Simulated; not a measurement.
**Surface energy of the Ta2GaC(0001) slab, the mean of its two faces: levels of theory**

Subject: the surface energy of the Ta2GaC(0001) slab, the mean of its two faces. Reaction: 2 Ta2GaC (P6₃/mmc) → cell A.

A: a slab of Ta2GaC (P6₃/mmc) cut along (0001), 8 atoms, hexagonal cell of 3.13 Å (8.5 Å²), symmetry P3m1, 11.5 Å thick under 16 Å of vacuum, in-plane vectors held at the crystal's; planes from bottom to top: (Ga | Ta | C | Ta) × 2, its two faces unlike (dipole correction applied); all atoms within 0.5 Å of the crystal's sites, so no reconstruction; the host is a cell from a database of computed structures that this text hasn't matched to a measured one; spin state with PBE: run without spin.

The program with PAW potentials; structures come from PBE relaxations, nuclei static, no net charge. The program runs with its default PAW set. Other levels take these structures. The lattices are those relaxed with PBE, so at other levels the solids can be strained, which adds to the spread. A dispersion term (D3(BJ), or D4 for r2SCAN) was computed beside these levels and is taken off wherever the name lacks it. The runs are scalar-relativistic, without spin-orbit coupling.

| Level | value (J/m²) |
|---|---|
| PBE | 2.23 |
| PBE+D3(BJ) | 2.85 |
| LDA | 2.60 |
| PBEsol | … |
| RPBE | 2.06 |

Q: What belongs in the gaps?

A: 
- PBEsol, value (J/m²): 2.49

The levels span 0.79 J/m², from RPBE (2.06) to PBE+D3(BJ) (2.85).
